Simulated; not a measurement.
A self-consistent single point of CsLiMnS₂ (Imm2, 5 atoms in the cell) with the unnamed code.

Method of the run: PBEsol, default PAW files made with PBE (plane waves; the unnamed code).

The change in words: lattice scaled by 0.98; kpoints.mp_grid.grid: 5 5 5 → 11 11 11. Reference geometry:
```yaml
crystal:
  lattice:
    - [-2.08811, 2.08811, 7.08774]
    - [2.08811, -2.08811, 7.08774]
    - [2.08811, 2.08811, -7.08774]
  atoms:
    - { symbol: Cs, position: [0.00353, 0.00353, 0.00000] }
    - { symbol: Li, position: [0.25000, 0.75000, 0.50000] }
    - { symbol: Mn, position: [0.75000, 0.25000, 0.50000], spin: 4.0 }
    - { symbol: S, position: [0.65884, 0.65884, 0.00000] }
    - { symbol: S, position: [0.34116, 0.34116, 0.00000] }
```
(The spins are starting values, not results.)

Reference input (self-consistent single point, DFT, PBEsol, plane waves, default PAW files made with PBE): basis.ecutwfc = 420 eV; kpoints.mp_grid.grid = 5 5 5; hamiltonian.xc = pbesol; hamiltonian.pseudopotentials = {kind: paw} (the program's default PAW files); magnetization.spin_polarized = true; scf.occupations.method = fermi_dirac; scf.occupations.width = 0.01 eV. This run's input differs from it in these lines:

Unnamed-code input:
```diff
@@ -3,5 +3,5 @@
   lattice:
-    - [-2.08810600, 2.08810600, 7.08774500]
-    - [2.08810600, -2.08810600, 7.08774500]
-    - [2.08810600, 2.08810600, -7.08774500]
+    - [-2.04634400, 2.04634400, 6.94599000]
+    - [2.04634400, -2.04634400, 6.94599000]
+    - [2.04634400, 2.04634400, -6.94599000]
   atoms:
@@ -15,3 +15,3 @@
 kpoints:
-  mp_grid: { grid: [5, 5, 5] }
+  mp_grid: { grid: [11, 11, 11] }
 hamiltonian:
```

Output, abridged:

```
SCF iter   1: F=—  HF=-11432.265916 eV  |F-HF|=—  |Δ(HF+E_count)|=         —  Δρ=3.55e-2 (↑3.55e-2 ↓1.84e-2)  dr2=9.84e-1  dr2_m=6.10e-1  M=5.000 μB ∫|m|=5.000 μB  β_m=0.30  ethr=2.51e-3  ⟨swp⟩=1.0  Hψ=69821  notcnv=0
Mixer restart at iter 1: flushing history
all-band conjugate gradients solve this SCF's bands
preconditioner: auto → Resta (q_TF=auto, 2.274 Å⁻¹)
   [... lines left out ...]
SCF iter  10: F=—  HF=-11432.513029 eV  |F-HF|=—  |Δ(HF+E_count)|=   8.42e-8  Δρ=1.98e-6 (↑1.98e-6 ↓1.80e-6)  dr2=2.07e-8  dr2_m=1.11e-10  M=5.000 μB ∫|m|=5.002 μB  β_m=0.97  ethr=3.24e-9  ⟨swp⟩=2.4  Hψ=18226  notcnv=0  defer=1148
SCF iter  11: F=-11432.513029 eV  HF=-11432.513029 eV  |F-HF|=2.61e-9  |Δ(HF+E_count)|=   1.65e-8  Δρ=9.37e-7 (↑9.37e-7 ↓7.61e-7)  dr2=4.25e-9  dr2_m=2.12e-11  M=5.000 μB ∫|m|=5.002 μB  ethr=5.30e-11  ⟨swp⟩=7.6  Hψ=52938  notcnv=0
SCF 1 converged in 11 iterations: F = -11432.513029 eV  dr2 = 4.25e-9
Magnetization: 5.0000 μB (22.0000 up, 17.0000 down)
Absolute magnetization: 5.0018 μB (∫|ρ↑−ρ↓|, with the PAW one-centre terms)
Spin contamination: 0.0136 ħ² per cell (⟨S²⟩ above its minimum at these occupations)
Per-site moments (μB) at R_I (Å): [(0.02233111041517239, 1.4890225716956793), (0.005233556727973116, 0.9926840341698161), (4.000798490933882, 0.9926840341698161), (0.11079233946899726, 0.9926840341698161), (0.11333432111898653, 0.9926840341698161)]
Free energy (F): -11432.513029 eV
Internal energy: -11432.513029 eV  (E = F + TS)
E sigma→0 (E₀):  -11432.513029 eV
Fermi energy:    6.895304 eV
--- Forces (eV/Å), atoms counted from 1 ---
  atom   1  Cs     0.00000000     0.00000000    -0.08621899
  atom   2  Li     0.00000000     0.00000000     0.03126586
   [... lines left out ...]
  atom   5  S      0.00000000     0.00000000     0.11929905
--- Stress (GPa, compression-positive) ---
        0.081935       0.000000       0.000000
        0.000000       0.037938       0.000000
        0.000000       0.000000      -0.131160
  P = ⅓ Tr σ = -0.0038 GPa (-0.038 kbar)
  The stress holds the Pulay correction. Without it, at fixed plane waves, as pw.x and ABINIT print it: P = -0.0137 GPa
```

The run converged in 11 iterations. Against the reference run the free energy goes down by 11.0 meV/atom, the pressure goes from -2.20 to 0.00 GPa, the largest force goes from 0.198 to 0.119 eV/Å, the gap on the mesh goes from 0.778 to 0.463 eV and the size of the net moment stays at 1.00 μB/atom.

The starting cell comes from a database of computed structures (which also holds hypothetical and non-ambient phases and stackings), without a prior relaxation at this level. Its lattice was rescaled by up to half a per cent. One atom was moved a little off its site on purpose. For this run, on top of that: lattice scaled by 0.98. With one magnetic atom in the cell only a parallel order is possible. The unnamed code's pressure includes its estimate of the finite-basis (Pulay) stress.

Cost on one core of a shared machine: roughly 4 min.
